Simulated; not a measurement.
BaFI (P4/nmm, No. 129), treated with HSE06 (PAW).

Input file:

Input:
```yaml
crystal:
  lattice:
    - [4.5966375795, 0.0, 0.0]
    - [0.0, 4.5966375795, 0.0]
    - [0.0, 0.0, 7.8947045083]
  atoms:
    - { symbol: Ba, position: [0.0, 0.5, 0.8295620816] }
    - { symbol: Ba, position: [0.5, 0.0, 0.1704379184] }
    - { symbol: I, position: [0.5, 0.0, 0.6493939979] }
    - { symbol: I, position: [0.0, 0.5, 0.3506060021] }
    - { symbol: F, position: [0.5, 0.5, 0.0] }
    - { symbol: F, position: [0.0, 0.0, 0.0] }
basis:
  ecutwfc: 460
  ecutrho_ratio: 4
  xc_grid: 2
kpoints:
  mp_grid: { grid: [6, 6, 4] }
hamiltonian:
  xc: hse06
  dispersion: none
  pseudopotentials: { paw: { folder: ./paw }, kind: paw }
scf:
  occupations: { method: fermi_dirac, width: 0.01 }
  convergence: { dr2_threshold: 0.0000000006 }
output:
  forces: true
  stress: true
  eigenvalues: true
```

Excerpt of the program's output:

```
WARN output.stress: scf.exx.energy_threshold = 1e-6 eV is looser than the 6e-8 eV advised for a stress under a hybrid functional (1e-8 eV for each atom of the …
Crystal: 6 atoms, lattice volume = 166.808 Å³
Basis set: ecut = 460 eV, 3695 PW (Γ), exchange–correlation on 72×72×120 points (8 copies of the dense FFT grid, shifted against one another)
Bands: 41, of which v1, the nominal top of the filled ones, is band 34 counted from 1 (33 counted from 0)
Symmetry: 16 space group operations
Space group: P4/nmm (ITA 129), of the structure as read, at distance tolerance 5.5e-5 Å
k-points: 30 of 144
Initial density: superposition of atomic densities (chi_scale 0.1, normalization cell, long waves kept (reshape's long-wave potential 0.15 eV rms))
SCF iter   1: F=—  HF=-28564.092258 eV  |F-HF|=—  |Δ(HF+E_count)|=         —  Δρ=1.79e-1  dr2=5.56e1
SCF iter   2: F=—  HF=-28554.347993 eV  |F-HF|=—  |Δ(HF+E_count)|=    9.74e0  Δρ=1.65e-2  dr2=1.48e0
  ...
Crystal: 6 atoms, lattice volume = 166.808 Å³
Initial density: handed on by an earlier stage of this run
Crystal: 6 atoms, lattice volume = 166.808 Å³
SCF iter   6: F=—  HF=-28573.095286 eV  |F-HF|=—  |Δ(HF+E_count)|=   1.30e-8  Δρ=1.80e-6  dr2=4.17e-9
SCF iter   7: F=-28573.095286 eV  HF=-28573.095286 eV  |F-HF|=7.28e-12  |Δ(HF+E_count)|=   1.28e-9  Δρ=3.34e-8  dr2=1.08e-11
SCF 3 converged in 7 iterations: F = -28573.095286 eV  dr2 = 1.08e-11
Free energy (F): -28573.095286 eV
Internal energy: -28573.095286 eV  (E = F + TS)
E sigma→0 (E₀):  -28573.095286 eV
Fermi energy:    8.554010 eV
--- Forces (eV/Å), atoms counted from 1 ---
  atom   1  Ba     0.00000000     0.00000000    -0.08247854
  atom   2  Ba     0.00000000     0.00000000     0.08247854
  atom   3  I      0.00000000     0.00000000    -0.01880478
  atom   4  I      0.00000000     0.00000000     0.01880478
  atom   5  F      0.00000000     0.00000000     0.00000000
  atom   6  F      0.00000000     0.00000000    -0.00000000
--- Stress (GPa, compression-positive) ---
        2.047839       0.000000       0.000000
        0.000000       2.047839       0.000000
        0.000000       0.000000       1.919595
  P = ⅓ Tr σ = 2.0051 GPa (20.051 kbar)
```

The PAW data were made under PBE.

Note: cell and atoms aren't relaxed at this level (largest force component 0.08 eV/Å, pressure 2.0 GPa).

It cost about 8 core-minutes (a rough figure) of CPU time.
